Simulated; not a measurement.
Functionals compared on O on the 1x1 (100) surface of rock-salt TiC (cut with top plane C + Ti), one in a 2x2 cell, started at the site 'bridge C-Ti (span 2.2 Å)', in the program (plane waves, PAW). The structure was relaxed with PBE; the other rows are single points on it, each with its references at the same level. Cutoff 420 eV (500 eV for r2SCAN).

Model: 33-atom slab, 6.6 Å thick at the start under the adsorbate (thin: gaps and levels are the slab's own), 5x5x1 mesh, Fermi-Dirac 0.1 eV, dipole correction, 16 atoms held, the rest relaxed; held to the start's symmetry, so lower structures may exist; no spin, no spin-orbit, no U, no dispersion correction. At the end it is bonded to C + 3 Ti. In PBE it is, or lies within 0.03 eV of, the lowest of the starts that converged. These notes are the PBE run's. Adsorption energies are against ½ O2(g). A negative adsorption energy means that the adsorbate is more stable on the surface than in its reference.

```tsv
functional	adsorption energy (eV)	work function of the top face (eV)	change of the work function (eV)	rough cost of the single point
PBE	-2.13	4.69	0.24	–
RPBE	[?]	[?]	[?]	very roughly 2.9 core-minutes
r2SCAN	-2.22	4.76	0.25	around 5 core-minutes (rough)
```

### Question
Complete the blanks.

### Answer

- RPBE, adsorption energy (eV): -1.86
- RPBE, work function of the top face (eV): 4.53
- RPBE, change of the work function (eV): 0.24

The program is a quantum-chemistry and plane-wave code.
